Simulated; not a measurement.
A junction of AlP and GaP (zinc blende or diamond type) with the (110) plane, the lattice of GaAs, plain interfaces has a valence offset of +0.43 eV and a conduction offset of -0.06 eV (GaP less AlP; cell of 7/7 layers).

Plane-wave PAW runs of the program at 420 eV without spin–orbit coupling: superlattices relaxed at PBE give the line-up of the potential, and HSE06 the edges of the strained bulks, on coarser meshes and at the points of PBE's edges. Conduction edges are the lowest valleys, and lattices are PBE's, which mostly lie over measured ones. Materials are held in the type named, stable or not, and perovskites are cubic and untilted by symmetry.

The pair is picked from cases where an offset moves by 0.05 eV or more; larger jumps than 0.2 eV per 1 % of strain, or 0.6 eV, are left out as doubtful line-ups.

Task: How do they change on going to the lattice of Si, all else kept?

Result: The valence offset moves by +0.09 eV to +0.52 eV, and the conduction offset moves by +0.60 eV to +0.54 eV; the alignment goes from straddling to staggered.
